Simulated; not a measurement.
# Response to strain in Si

Consider Si in the diamond structure (space group Fd-3m, No. 227; a = 5.470 Å). Axes: x, y, z lie along the cube axes.

Strains are applied to the cell and any free atomic positions relax.

Computed with PBE (plane waves to 420 eV, PAW, no spin-orbit coupling).

Candidates:
(a) uniaxial strain ε_zz = −2.00 %
(b) uniaxial strain ε_zz = +3.00 %
(c) uniaxial strain ε_zz = +2.00 %
(d) uniaxial strain ε_zz = −1.00 %

For the base:

The band gap is 0.61 eV.

**Question.** Order them by band gap, highest first.

**Answer.** (c) uniaxial strain ε_zz = +2.00 % (0.55 eV), (b) uniaxial strain ε_zz = +3.00 % (0.51 eV), (d) uniaxial strain ε_zz = −1.00 % (0.49 eV), (a) uniaxial strain ε_zz = −2.00 % (0.37 eV)

Gaps are Kohn–Sham eigenvalue differences; semilocal functionals usually give less than the measured gap. No phonon test of stability was made.

The program is a quantum-chemistry and plane-wave code.
